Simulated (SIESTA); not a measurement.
**Several settings converged on ZnS (P6_3mc, 4 atoms in the cell)**

```xyz
4
Lattice="1.9004 -3.2917 0.0000 1.9004 3.2917 0.0000 0.0000 0.0000 6.2287" Properties=species:S:1:pos:R:3 pbc="T T T"
Zn     1.9004    -1.0972     3.1143
Zn     1.9004     1.0972     0.0000
S      1.9004    -1.0972     5.4501
S      1.9004     1.0972     2.3358
```

Base method: SIESTA with GGA PBEsol, numerical atomic orbitals DZP, PseudoDojo PBEsol standard norm-conserving potentials (rewritten from UPF to PSML).

Base settings: XC.functional = GGA; XC.authors = PBEsol; potentials = PseudoDojo PBEsol standard; PAO.BasisSize = DZP; PAO.EnergyShift = 0.01 Ry; MeshCutoff = 300 Ry; kgrid.MonkhorstPack = 7 7 3; OccupationFunction = FD; ElectronicTemperature = 20 meV; MaxSCFIterations = 150.

Core times come from one kind of shared machine, to one figure; runs under 30 s give none.

**The force threshold of a relaxation**

On ZnS (P3m1, 4 atoms in the cell): one atom moved by 0.15 angstrom.

In this ladder: MD.TypeOfRun = CG; MD.Steps = 40.

The mesh stays at the base's, so the ladder's end is converged at best in this setting alone.

Only quantities that move along the ladder and can be compared are tabulated.

```csv
MD.MaxForceTol,free energy less the last step's (meV/atom),largest force left (eV/Å),relaxation steps,core time / last (rough)
0.2 eV/Ang,0.18,0.0568,6,0.2
0.1 eV/Ang,0.18,0.0568,6,0.2
0.05 eV/Ang,0.12,0.0189,8,0.3
0.03 eV/Ang,0.12,0.0189,8,0.3
0.02 eV/Ang,0.12,0.0189,8,0.3
0.01 eV/Ang,0.11,0.0092,11,0.3
0.005 eV/Ang,0.00,0.0049,33,0.8
0.002 eV/Ang,0.00,0.0014,40,1
```

Coarsest MD.MaxForceTol that holds the largest force left within 0.02 eV/Å of the last step, with all finer ones: 0.05 eV/Ang, at about 0.3 of the last step's time; the step before is off by 0.055 eV/Å.

The free energy sets no threshold here: its last drop, 0.11 meV/atom, is too large for the small forces left at 0.01 eV/Ang in such stiff bonds. It most likely comes from the whole crystal sliding against the real-space mesh (the egg-box effect), not from a better structure, and so do many of the late relaxation steps.

**The size of a vacancy's supercell**

On ZnS (P6_3mc, 4 atoms in the cell), and larger cells.

Steps: 1 x 1 x 1 supercell, one S atom taken out, nothing relaxed; 2 x 1 x 1 supercell, one S atom taken out, nothing relaxed; then the same at 2 x 2 x 1, with the k-mesh thinned in proportion. All are one cell thick along c, so the vacancy's distance to its images there never grows.

Only quantities that move along the ladder and can be compared are tabulated.

```csv
atoms,energy of the cell with the vacancy less the whole one (holds the removed atom on the program's zero: only its change counts) (eV)
4,303.999
8,304.279
16,304.351
```

Smallest size that holds the energy of the cell with the vacancy less the whole one (holds the removed atom on the program's zero: only its change counts) within 0.1 eV: not settled: the last two steps still differ by 0.073 eV, over half the tolerance, so the ladder does not show it.

On the base run: the starting cell has typed, rounded lattice constants, without a prior relaxation at this level. Its lattice was rescaled by up to half a per cent. Values carry the incompleteness of an atom-centred basis.

Left out of this page: 1 run of the series failed or unconverged.
